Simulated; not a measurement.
Start of a relaxation of Y-slab on SnS2 (a run towards one local minimum of the spacing) (SnS2 octahedral (1T); facing atoms over hollows or bridges; layers strained to one cell):

```yaml
crystal:
  lattice:
    - [3.66429, 0.00000, 0.00000]
    - [-1.83214, 3.17337, 0.00000]
    - [0.00000, 0.00000, 32.29000]
  atoms:
    - { symbol: S, position: [0.66667, 0.33333, 0.27872] }
    - { symbol: Sn, position: [0.00000, 0.00000, 0.32456] }
    - { symbol: S, position: [0.33333, 0.66667, 0.37039] }
    - { symbol: Y, position: [0.66667, 0.33333, 0.46020] }
    - { symbol: Y, position: [0.00000, 0.00000, 0.54723] }
    - { symbol: Y, position: [0.66667, 0.33333, 0.63425] }
    - { symbol: Y, position: [0.00000, 0.00000, 0.72128] }
```

Level of theory: PBE+D3(BJ) (plane waves to 420 eV, PAW). Spin–orbit coupling is left out. Its k-point mesh 15×15×1, Fermi–Dirac width 0.05 eV. A dipole correction is on.

Held fixed: the whole cell; x and y of atoms 6, 7 are held; free forces relaxed under 0.012 eV/Å.

What does it relax into, and how much energy is released?

The energy falls by 1.763 eV, and the end has space group P3m1, which the start had and the run cannot lower; the largest move of an atom within the cell is 1.078 Å (S3).

```yaml
crystal:
  lattice:
    - [3.66429, 0.00000, 0.00000]
    - [-1.83214, 3.17337, 0.00000]
    - [0.00000, 0.00000, 32.29000]
  atoms:
    - { symbol: S, position: [0.66667, 0.33333, 0.27025] }
    - { symbol: Sn, position: [0.00000, 0.00000, 0.31634] }
    - { symbol: S, position: [0.33333, 0.66667, 0.40377] }
    - { symbol: Y, position: [0.66667, 0.33333, 0.44983] }
    - { symbol: Y, position: [0.00000, 0.00000, 0.54677] }
    - { symbol: Y, position: [0.66667, 0.33333, 0.63267] }
    - { symbol: Y, position: [0.00000, 0.00000, 0.71700] }
```
